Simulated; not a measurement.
## Response to strain in CdI2

Start from CdI₂ in the CdI2 type structure (space group P-3m1, No. 164; a = 4.242 Å, c = 6.822 Å; layered, stacked along the Cartesian z axis). Axes: x lies along a and z along c of the hexagonal cell.

Strains are applied to the cell and any free atomic positions relax; under biaxial strain the out-of-plane vector relaxes too.

Level of theory: PBE-D3(BJ), no spin-orbit coupling.

```tsv
biaxial strain, plane normal [001], relaxed out of plane (%)	out-of-plane strain (%)
-3	2.32
-2.5	1.95
-2	1.58
-1.5	1.19
-1	?
-0.5	0.40
0	0.00
```

Fit ε⊥ = −νε + γε² (strains in %) to the rows shown and predict the withheld row.

Least squares on the printed values gives ν = 0.82 (the biaxial Poisson response) and γ = -0.014 (largest residual 0.01 %); this predicts 0.80 %, and the run gives 0.81 %, in agreement.

No phonon test of stability was made.
